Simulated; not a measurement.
A periodic model of liquid or glassy (it is in mid-quench) Al32O48: The frame is taken from the quench, at a set temperature of 1350 K (mean kinetic temperature of the ramp that ends there 1563 K), run with the CHGNet potential and a short-range wall. O atoms were pushed apart under 1.9 Å during the dynamics, to hinder bonds among them. The volume is set by the preparation, not predicted. It is a model cell: composition and starting density were chosen by hand, and all elements were melted together. The stretch lasted under a few ps.

```xyz
80
Lattice="9.6198 0.0000 0.0000 0.0000 9.6198 0.0000 0.0000 0.0000 9.6198" Properties=species:S:1:pos:R:3 pbc="T T T"
Al     5.9211     5.2818     6.0975
Al     8.8841     6.9304     3.4130
Al     8.7687     8.9358     6.1204
Al     4.5848     2.4579     5.9378
Al     3.5304     4.2589     8.4798
Al     7.3614     3.9572     3.7461
Al     1.6225     3.9050     5.9042
Al     6.2192     3.3604     8.5078
Al     9.3806     4.4720     8.8537
Al     3.5969     4.5965     3.0823
Al     5.7821     8.2167     6.6015
Al     1.3725     2.2561     8.2367
Al     2.3765     7.0703     2.2455
Al     5.7508     6.1812     2.3281
Al     2.3040     2.0296     3.7056
Al     4.5544     7.0092     9.1600
Al     1.9205     9.2483     9.1921
Al     0.4335     9.5531     1.9060
Al     6.2451     0.2921     8.4472
Al     8.5859     6.0405     6.1420
Al     0.0036     7.2141     9.3948
Al     4.0997     9.2878     1.8544
Al     8.4300     1.8506     0.5606
Al     2.1515     0.1641     6.1081
Al     9.1061     1.8396     4.4065
Al     3.2321     2.5505     0.6981
Al     2.0694     6.8481     6.9771
Al     4.3380     7.9139     4.4882
Al     7.0174     8.7375     1.3507
Al     6.4148     0.8263     4.1695
Al     7.1094     6.4181     8.6523
Al     0.3269     4.6752     1.8755
O      8.0421     2.4481     3.2817
O      8.0157     0.1955     4.7480
O      2.0579     3.5740     9.4933
O      8.9240     3.6771     0.8897
O      3.3178     2.8970     2.4501
O      5.4385     9.4852     2.8809
O      0.2459     3.3290     7.5533
O      9.1110     6.0018     7.8763
O      3.2183     4.0288     4.7686
O      5.9599     2.3631     4.7610
O      6.7129     6.5619     6.9942
O      3.2553     1.3534     5.1361
O      8.6966     5.1428     3.2338
O      7.0241     1.9276     9.2915
O      9.2856     7.3970     5.1301
O      0.0400     5.7542     0.5246
O      2.6192     3.1104     7.2352
O      7.3603     9.3599     7.1505
O      4.8621     6.6408     5.4843
O      3.3402     7.8014     0.7832
O      5.9263     6.1301     0.6676
O      0.3668     1.2087     9.3766
O      7.9196     7.8133     9.2274
O      2.8837     8.1762     6.0356
O      2.4865     0.6231     8.0308
O      5.1394     3.8590     7.0092
O      2.9650     0.7705     0.7793
O      4.1395     6.3192     2.7862
O      5.9246     4.7916     3.2938
O      0.7940     1.1395     3.0159
O      7.1097     7.3757     2.4642
O      5.7014     9.3798     0.4091
O      3.1554     8.5733     3.2831
O      0.5138     7.9208     2.8620
O      0.7317     2.9277     4.7254
O      2.1219     5.2483     2.5408
O      1.1291     7.9223     8.1477
O      1.0544     8.3127     0.8022
O      5.1733     1.2164     7.3818
O      7.4392     4.9479     5.3465
O      4.6988     3.5589     9.4678
O      3.3277     6.1176     8.1418
O      5.1737     8.1497     8.2016
O      7.3527     4.7166     8.7191
O      8.3583     0.4678     1.6758
O      0.5278     0.5722     5.8345
O      5.2468     9.1033     5.2592
O      1.2092     5.7759     5.9926
```

All values below come from PBE, scalar-relativistic without spin-orbit coupling (plane waves to 420 eV, PAW). Sampling: the zone centre alone; Fermi-Dirac width 0.1 eV; no spin polarisation.

What static pressure (without the ions' kinetic part) does the frame have on this sampling and cutoff?

2.80 GPa

Which atoms bear the largest forces, and how large is the r.m.s. force component?

O53 (6.15 eV/Å along [-0.33, 0.22, -0.92]), O68 (5.88 eV/Å along [-0.90, 0.17, -0.41]), Al25 (5.72 eV/Å along [0.29, -0.95, 0.05]), O57 (5.54 eV/Å along [-0.09, 0.47, -0.88]), Al16 (5.37 eV/Å along [-0.60, -0.11, 0.79]), Al5 (4.97 eV/Å along [-0.57, 0.15, -0.81]), Al21 (4.29 eV/Å along [0.01, 0.76, -0.65]), O36 (4.25 eV/Å along [0.05, -0.99, -0.16]). The r.m.s. component is 1.67 eV/Å.
